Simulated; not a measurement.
Base system: ZrS2 in the CdI2 type structure (space group P-3m1, No. 164; layered, stacked along the Cartesian z axis).

```yaml
crystal:
  lattice:
    - [3.57808, 0.00000, 0.00000]
    - [-1.78904, 3.09871, 0.00000]
    - [0.00000, 0.00000, 5.54013]
  atoms:
    - { symbol: Zr, position: [0.00000, 0.00000, 0.00000] }
    - { symbol: S, position: [0.33333, 0.66667, 0.26473] }
    - { symbol: S, position: [0.66667, 0.33333, 0.73527] }
```

Cartesian axes are those of the cell as printed.

Method: Kohn–Sham DFT with the PBEsol-D3(BJ) functional, run with PAW and 420 eV plane waves, spin-orbit coupling left out.

The change: uniaxial strain ε_xx = −2.00 %, all other strain components held at zero; the atoms relax in the strained cell.

Predict the stress tensor and what it implies for the stiffness.

Stress of the strained cell less that of the base (GPa, compression positive):
```
   3.06    0.00    0.00
   0.00    0.57   -0.10
   0.00   -0.10    0.25
```

Then −Δσ_ii/ε with ε = -0.0200 gives secant stiffness values (nonlinear terms included at this strain): C11 ≈ 153 GPa, C12 ≈ 28 GPa and C13 ≈ 13 GPa.

No phonon test of stability was made.
